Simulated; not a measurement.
A run: NbC with a change (O on a C site (arrangement B)); DFT with r2SCAN, PAW potentials and a 500 eV plane-wave cutoff, spin-orbit coupling left out.

Input:

Input:
```yaml
crystal:
  lattice:
    - [0, 4.4818696252, 4.4818696252]
    - [4.4818696252, 0, 4.4818696252]
    - [4.4818696252, 4.4818696252, 0]
  atoms:
    - { symbol: O, position: [0.0069290121, -0.0030310829, -0.0038573607] }
    - { symbol: C, position: [-0.0013680505, 0.0022451366, 0.5046291001] }
    - { symbol: C, position: [-0.0113419998, 0.5048915447, 0.0068127837] }
    - { symbol: C, position: [-0.0015601004, 0.4992343005, 0.5016480049] }
    - { symbol: C, position: [0.4968422856, 0.0028757798, 0.0042385702] }
    - { symbol: C, position: [0.4991431064, -0.0006513001, 0.5040286813] }
    - { symbol: C, position: [0.4954456467, 0.5031519245, 0.0027463255] }
    - { symbol: C, position: [0.494841223, 0.5044516382, 0.5014140455] }
    - { symbol: Nb, position: [0.2465418094, 0.2467647318, 0.2510568069] }
    - { symbol: Nb, position: [0.251734339, 0.2493134566, 0.7448915201] }
    - { symbol: Nb, position: [0.254300337, 0.749397842, 0.2446345121] }
    - { symbol: Nb, position: [0.2478052083, 0.7505213358, 0.7486989129] }
    - { symbol: Nb, position: [0.7359198078, 0.2546975778, 0.2561112859] }
    - { symbol: Nb, position: [0.7527527333, 0.2570967998, 0.7410448281] }
    - { symbol: Nb, position: [0.7530916556, 0.7456573407, 0.2519846089] }
    - { symbol: Nb, position: [0.7528352579, 0.7531146462, 0.7508691572] }
basis: { ecutwfc: 500, ecutrho_ratio: 4, xc_grid: 4, fft_grid_basis: typed }
kpoints: { mp_grid: { grid: [7, 7, 7] } }
hamiltonian:
  xc: r2scan
  dispersion: none
  pseudopotentials: { kind: paw }
scf: { occupations: { method: fermi_dirac, width: 0.05 }, convergence: { dr2_threshold: 0.0000000016 } }
relax: { f_tol: 0.02, max_steps: 45 }
output: { forces: true, stress: true }
checkpoint: { write: state.ck, write_every: 1000 }
```

Output (explanatory and most iteration lines left out):

```
Relaxation: its limit of steps is 45 (relax.max_steps)
Pseudopotential: O, paw, valence charge 6
Pseudopotential: C, paw, valence charge 4
Pseudopotential: Nb, paw, valence charge 13
Crystal: 16 atoms, lattice volume = 180.056 Å³
Basis set: ecut = 500 eV, 4621 PW (Γ), exchange–correlation on 192×192×192 points (64 copies of the dense FFT grid, shifted against one another)
Bands: 85, of which v1, the nominal top of the filled ones, is band 69 counted from 1 (68 counted from 0)
Symmetry: 1 space group operations
Space group: P1 (ITA 1), of the structure as read, at distance tolerance 5.6e-5 Å
k-points: 172 of 343 (time reversal used)
Functional: x = r2scan, c = r2scan; τ floored in thin density (d = 2e-4 eV/Å³)
SCF iter   1: F=—  HF=-38848.916435 eV  |F-HF|=—  |Δ(HF+E_count)|=         —  Δρ=1.41e-2  dr2=4.59e-1  dr2_τ=1.17e0  ethr=1.77e-3  ⟨swp⟩=5.7  Hψ=50368  notcnv=0  defer=141
SCF iter   2: F=—  HF=-38848.992706 eV  |F-HF|=—  |Δ(HF+E_count)|=   7.63e-2  Δρ=6.52e-3  dr2=6.00e-2  dr2_τ=1.03e-2  ethr=3.33e-4  ⟨swp⟩=2.0  Hψ=25390  notcnv=0  defer=478
SCF 1 converged in 11 iterations: F = -38849.000729 eV  dr2 = 7.79e-10
relax step   1: F+E_penalty+E_count = -38849.00072860 eV  Δ(F+E_penalty+E_count) = +0.000e0 eV  max|allowed force component| = 1.963e0 eV/Å  Δτ_max = 0.0000 Å  (11 SCF iters, accepted)
Crystal: 16 atoms, lattice volume = 180.056 Å³
SCF iter   1: F=—  HF=-38848.166906 eV  |F-HF|=—  |Δ(HF+E_count)|=         —  Δρ=1.44e-2  dr2=6.28e-1  dr2_τ=6.07e0  ethr=4.37e-4  ⟨swp⟩=1.5  Hψ=49409  notcnv=0  defer=449
SCF iter   2: F=—  HF=-38849.804249 eV  |F-HF|=—  |Δ(HF+E_count)|=    1.64e0  Δρ=8.35e-3  dr2=2.04e-1  dr2_τ=6.45e-3  ethr=4.37e-4  ⟨swp⟩=2.0  Hψ=28334  notcnv=0  defer=449
SCF 2 converged in 12 iterations: F = -38849.793645 eV  dr2 = 5.48e-10
relax step   2: F+E_penalty+E_count = -38849.79364503 eV  Δ(F+E_penalty+E_count) = -7.929e-1 eV  max|allowed force component| = 4.700e-1 eV/Å  Δτ_max = 0.1206 Å  (12 SCF iters, accepted)
Crystal: 16 atoms, lattice volume = 180.056 Å³
SCF iter   1: F=—  HF=-38849.582625 eV  |F-HF|=—  |Δ(HF+E_count)|=         —  Δρ=5.20e-3  dr2=6.11e-2  dr2_τ=7.37e-1  ethr=8.78e-4  ⟨swp⟩=4.0  Hψ=30736  notcnv=0  defer=440
SCF iter   2: F=—  HF=-38849.862454 eV  |F-HF|=—  |Δ(HF+E_count)|=   2.80e-1  Δρ=3.29e-3  dr2=1.86e-2  dr2_τ=1.21e-3  ethr=4.43e-5  ⟨swp⟩=2.0  Hψ=31031  notcnv=0  defer=445
SCF 3 converged in 11 iterations: F = -38849.863339 eV  dr2 = 7.02e-10
relax step   3: F+E_penalty+E_count = -38849.86333922 eV  Δ(F+E_penalty+E_count) = -6.969e-2 eV  max|allowed force component| = 7.354e-2 eV/Å  Δτ_max = 0.0441 Å  (11 SCF iters, accepted)
Crystal: 16 atoms, lattice volume = 180.056 Å³
SCF iter   1: F=—  HF=-38849.862637 eV  |F-HF|=—  |Δ(HF+E_count)|=         —  Δρ=3.27e-4  dr2=3.38e-4  dr2_τ=3.18e-3  ethr=1.15e-6  ⟨swp⟩=2.5  Hψ=29039  notcnv=0  defer=445
SCF iter   2: F=—  HF=-38849.864097 eV  |F-HF|=—  |Δ(HF+E_count)|=   1.46e-3  Δρ=2.14e-4  dr2=1.10e-4  dr2_τ=3.40e-6  ethr=2.45e-7  ⟨swp⟩=2.0  Hψ=28773  notcnv=0  defer=445
SCF 4 converged in 9 iterations: F = -38849.863803 eV  dr2 = 5.95e-10
relax step   4: F+E_penalty+E_count = -38849.86380255 eV  Δ(F+E_penalty+E_count) = -4.633e-4 eV  max|allowed force component| = 2.323e-3 eV/Å  Δτ_max = 0.0025 Å  (9 SCF iters, accepted)
Crystal: 16 atoms, lattice volume = 180.056 Å³
SCF iter   1: F=—  HF=-38849.863803 eV  |F-HF|=—  |Δ(HF+E_count)|=         —  Δρ=5.61e-7  dr2=5.95e-10  dr2_τ=9.27e-11  ethr=1.00e-12  ⟨swp⟩=2.0  Hψ=53186  notcnv=0  defer=421
SCF iter   2: F=-38849.863803 eV  HF=-38849.863803 eV  |F-HF|=6.55e-11  |Δ(HF+E_count)|=  6.55e-11  Δρ=2.00e-7  dr2=1.59e-10  dr2_τ=1.48e-11  ethr=1.00e-12  ⟨swp⟩=4.0  Hψ=36327  notcnv=0
SCF 5 converged in 2 iterations: F = -38849.863803 eV  dr2 = 1.59e-10
SCF converged after 2 iterations
[...]
  atom   5  C      0.00008564     0.00031881    -0.00007604
  atom   6  C      0.00019828     0.00006463     0.00009816
  atom   7  C     -0.00018407    -0.00015390    -0.00010963
  atom   8  C     -0.00009445     0.00003370    -0.00037742
  atom   9  Nb     0.00067062     0.00006128     0.00045899
  atom  10  Nb    -0.00058977    -0.00004471     0.00182385
  atom  11  Nb    -0.00002518     0.00158368    -0.00034998
  atom  12  Nb    -0.00208209    -0.00002502     0.00060534
  atom  13  Nb     0.00231927    -0.00035890     0.00017022
  atom  14  Nb     0.00033427    -0.00229422     0.00026429
  atom  15  Nb    -0.00049505     0.00069363    -0.00177952
  atom  16  Nb    -0.00010334    -0.00001842    -0.00091238
--- Stress (GPa, compression-positive) ---
        1.214087      -0.001495       0.000028
       -0.001495       1.214823      -0.000617
        0.000028      -0.000617       1.215213
  P = ⅓ Tr σ = 1.2147 GPa (12.147 kbar)
--- Relaxed structure (4 steps of the walk, 4 accepted, 0 SCFs on fresh bases) ---
  atoms:
    - { symbol: O, position: [-0.0016413829088018767, 0.001240179587968341, 0.0006855031540234074] }
    - { symbol: C, position: [-0.0016283522257625434, 0.0012304289784611825, 0.50068104297259] }
    - { symbol: C, position: [-0.0016356279822593855, 0.5012295693714975, 0.0006899869754287968] }
    - { symbol: C, position: [-0.0016277257938911716, 0.5012370403897118, 0.5006808983095913] }
    - { symbol: C, position: [0.498368056481578, 0.0012371097280029775, 0.0006781521456029616] }
    - { symbol: C, position: [0.4983658798406532, 0.0012309445184343626, 0.5006862891970989] }
    - { symbol: C, position: [0.4983712118228429, 0.5012331420636755, 0.0006854843421477685] }
    - { symbol: C, position: [0.49837605079254466, 0.5012333736741172, 0.5006846016267055] }
    - { symbol: Nb, position: [0.24836453457222182, 0.2512113121804669, 0.2506885948309935] }
    - { symbol: Nb, position: [0.26169266287907084, 0.26456259656584985, 0.7373620649575703] }
    - { symbol: Nb, position: [0.26170249092976977, 0.7379069365682398, 0.26400712201566706] }
    - { symbol: Nb, position: [0.26168697107080485, 0.7379019335278794, 0.7373714347745199] }
    - { symbol: Nb, position: [0.7350492795066028, 0.26455183948667793, 0.26400789482242404] }
    - { symbol: Nb, position: [0.7350514059015305, 0.2645504692047717, 0.7373637748439916] }
    - { symbol: Nb, position: [0.7350362445825005, 0.7379203417686353, 0.26400590350576414] }
    - { symbol: Nb, position: [0.7483805719305943, 0.7512544543856103, 0.7506730341258808] }
```

The cell is small, so the values are those of an ordered compound at a high defect concentration; dilute-limit values will differ. No Hubbard U is applied, and correlation can decide whether such a compound is a metal. All final runs are without spin polarisation. The cell was made from NbC in the rock salt structure (space group Fm-3m, No. 225) by this change: O on a C site. The defect cell is not spin-polarised.
